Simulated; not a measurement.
The complex Cu vacancy + W on the Cu site in fcc Cu (the Cu site; Cu 2.57 Å away) and its isolated parts, neutral cells.

Level of theory: PBE, PAW (plane waves to 420 eV). Details: 32-site cell; 6×6×6 shifted k-points; no spin–orbit coupling; no Hubbard U; energies good to tenths of an eV; the relaxation kept the symmetry of the starting site.

| defect | charge | E_f, elements as references (eV) |
|---|---|---|
| Cu vacancy | 0 | 1.11 |
| W on the Cu site | 0 | 2.04 |
| Cu vacancy + W on the Cu site | 0 | 3.23 |

Binding energy, the parts less the complex: 1.11 + 2.04 − (3.23) = -0.08 eV, within the error of this cell, so no clear binding.
